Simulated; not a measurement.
Tetragonal HfO2 (model structure): properties by level of theory

```
level (code)     lattice parameter a (Å)  c axis length (Å)
---------------  -----------------------  -----------------
LDA                           ?                  ?
PBE                       3.604              5.264
PBEsol                        ?              5.165
r²SCAN                    3.577                  ?
HSE06                     3.576              5.184
```

Task: Some entries are withheld; supply them.

Result: 
- LDA, lattice parameter a (Å): 3.537
- LDA, c axis length (Å): 5.102
- PBEsol, lattice parameter a (Å): 3.567
- r²SCAN, c axis length (Å): 5.203

The program's density-functional and Hartree–Fock values are scalar-relativistic unless marked +SOC, with PAW data made under PBE.

A model structure was made by putting elements into a prototype or built by hand; it is no filed structure, need not be a known phase, and can be a saddle point held by its symmetry.
